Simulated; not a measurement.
Start from Lu in the hcp (Mg type) structure (space group P6_3/mmc, No. 194; a = 3.506 Å, c = 5.482 Å; relaxed with 0.1 eV smearing). Axes: x lies along a and z along c of the hexagonal cell.

Structures relaxed with PBE (PAW; 420 eV plane waves; spin-orbit coupling left out).

Base:

Simulated powder pattern, Mo Kα, λ = 0.71073 Å (kinematic, ideal powder, no thermal factors, no anomalous dispersion; the 10 strongest lines at most, above 2 %, up to 2θ = 40°):

```tsv
2θ (°)	I/Imax (%)	hkl
13.44	23	(100)
14.90	24	(002)
15.38	100	(101)
20.12	17	(102)
23.39	22	(110)
26.24	24	(103)
27.85	27	(112)
28.11	20	(201)
36.89	17	(211)
38.43	9.8	(114)
```

After one change:

Simulated powder pattern, Mo Kα, λ = 0.71073 Å (kinematic, ideal powder, no thermal factors, no anomalous dispersion; the 10 strongest lines at most, above 2 %, up to 2θ = 40°):

| 2θ (°) | I/Imax (%) |
|---|---|
| 13.15 | 22 |
| 14.90 | 34 |
| 15.12 | 100 |
| 15.38 | 46 |
| 19.92 | 15 |
| 23.22 | 21 |
| 26.08 | 24 |
| 27.26 | 14 |
| 27.53 | 19 |
| 27.70 | 26 |

Question: Name the change that was made.
(A) uniaxial strain ε_xx = +0.50 %
(B) uniaxial strain ε_xx = −2.00 %
(C) uniaxial strain ε_xx = −2.50 %
(D) uniaxial strain ε_xx = +3.00 %

Answer: D, uniaxial strain ε_xx = +3.00 %. Its volume per atom is 30.06 Å³ against 29.18 Å³, and its space group is Cmcm (No. 63).

Stability against distortions was not tested.
